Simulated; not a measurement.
# Response to strain in Ru3W

The reference is Ru3W (space group P6_3/mmc, No. 194; a = 5.444 Å, c = 4.324 Å; a cell from a computed database, its experimental status unchecked). Axes: x lies along a and z along c of the hexagonal cell.

Strains are applied to the cell and any free atomic positions relax; under stress the whole cell relaxes.

The values are results of PBEsol (PAW; 420 eV plane waves; scalar-relativistic without spin-orbit coupling), not measurements.

Candidates:
(a) strain tensor (xx, yy, zz, yz, xz, xy) = (−0.18, −0.39, −0.51, +0.87, −0.74, −0.03) %
(b) uniaxial stress, 2 GPa compression along x
(c) isotropic strain +3.85 %
(d) strain tensor (xx, yy, zz, yz, xz, xy) = (+0.12, −0.07, +1.63, −0.12, −0.09, +0.01) %

Notes on the quantities. energy relative to the base: free energy F.

**Question.** Order them by energy relative to the base, highest first.

**Answer.** (c) isotropic strain +3.85 % (+171 meV/atom), (d) strain tensor (xx, yy, zz, yz, xz, xy) = (+0.12, −0.07, +1.63, −0.12, −0.09, +0.01) % (+7.4 meV/atom), (a) strain tensor (xx, yy, zz, yz, xz, xy) = (−0.18, −0.39, −0.51, +0.87, −0.74, −0.03) % (+6.3 meV/atom), (b) uniaxial stress, 2 GPa compression along x (+0.4 meV/atom)

Without a gap, meshes like the base's 10×10×11 leave anisotropic stresses uncertain by several tenths of a GPa, and small strain energies with them. Beyond what the load breaks, stability against distortions was not tested. All final runs are without spin polarisation.
